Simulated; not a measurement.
Al on the 1x1 (100) surface of monoclinic ZrO2 (cut with top plane 2 O), one in a 1x1 cell, started at the site 'top O'

Host crystal: monoclinic ZrO2, with a band gap (PBE, scalar-relativistic without spin-orbit coupling).

The numbers are results of PBE (plane waves to 420 eV, PAW), not measurements.

Model: 25-atom slab, 9.4 Å thick at the start under the adsorbate (thin: gaps and levels are the slab's own), 4x4x1 mesh, Fermi-Dirac 0.01 eV, dipole correction, 12 atoms held, the rest relaxed; no symmetry held; spin-polarised, no spin-orbit, no U, no dispersion correction. The starting moment vanished. At the end it is bonded to 2 O + 4 Zr. In PBE it is, or lies within 0.03 eV of, the lowest of the starts that converged.

| Item | Value |
|---|---|
| adsorption energy against an atom of fcc Al | 0.63 eV |
| gap of the slab on its k-mesh | 0.09 eV |
| highest filled level below the top vacuum level | 3.31 eV |
| change of the step from the bottom to the top vacuum level, against the clean slab | -0.85 eV |
| energy released by relaxation | 1.18 eV |
| height of the binding atom over the mean of the host atoms within 0.3 Å of the top one | 0.610 Å |
| magnetic moment of the cell | 0.00 μB |
| nearest host atoms of the binding atom | O at 1.83 Å, O at 1.84 Å, O at 3.07 Å |
| largest move of a host atom | 0.70 Å |
| caution | the clean host was not checked against rearrangement in a larger or rattled cell |
| note | in the relaxation the adsorbate left its starting site by 1.6 Å |
| cost | roughly 70 core-minutes |

A negative adsorption energy means that the adsorbate is more stable on the surface than in its reference.
